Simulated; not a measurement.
Relaxation of cell and atoms of K2LaCuCl6 (Fm-3m, 10 atoms in the cell) at several settings

```xyz
10
Lattice="0.0000 5.2813 5.2813 5.2813 0.0000 5.2813 5.2813 5.2813 0.0000" Properties=species:S:1:pos:R:3 pbc="T T T"
K      2.6407     2.6407     2.6407
K      7.9220     7.9220     7.9220
Cu     5.2813     5.2813     5.2813
La     0.0000     0.0000     0.0000
Cl     2.6502     5.2813     5.2813
Cl     7.9125     5.2813     5.2813
Cl     5.2813     2.6502     5.2813
Cl     5.2813     7.9125     5.2813
Cl     5.2813     5.2813     2.6502
Cl     5.2813     5.2813     7.9125
```

Base: PBEsol, default PAW files made with PBE. Its settings: basis.ecutwfc = 420 eV; kpoints.mp_grid.grid = 3 3 3; hamiltonian.xc = pbesol; hamiltonian.pseudopotentials = {kind: paw} (the program's default PAW files); scf.occupations.method = cold; scf.occupations.width = 0.136 eV. Starting volume 29.46 Å³ per atom.

Each line gives the change from the base single point and the result:

- relax: default → cell and atoms: pressure 0.03 GPa; largest force (vector length) 0.007 eV/Å; final cell a = b = c = 7.339 Å, α = β = γ = 60.00°; final volume per atom 27.95 Å³; relaxation steps 6; free energy against the base single point -46.4 meV/atom.
- hamiltonian.dispersion: default → d3bj; relax: default → cell and atoms [DFT, PBEsol-D3BJ, plane waves, default PAW files made with PBE]: pressure -0.01 GPa; largest force (vector length) 0.002 eV/Å; final cell a = b = c = 7.2544 Å, α = β = γ = 60.00°; final volume per atom 27.00 Å³; relaxation steps 6.

The starting cell was generated: these elements placed on a structure prototype, without a prior relaxation; it need not be a known phase or ordering of this composition. Both relaxations kept the cubic Fm-3m symmetry, so tilts of the octahedra or off-centre shifts could not appear, and the final cells need not be true minima. In the base run, forces exceed 1 eV/Å. The program's pressure includes its estimate of the finite-basis (Pulay) stress.

Left out of this page: 1 run of the series outside the window shown, repeating another row's setting, or not comparable.

Keys are those of the program.
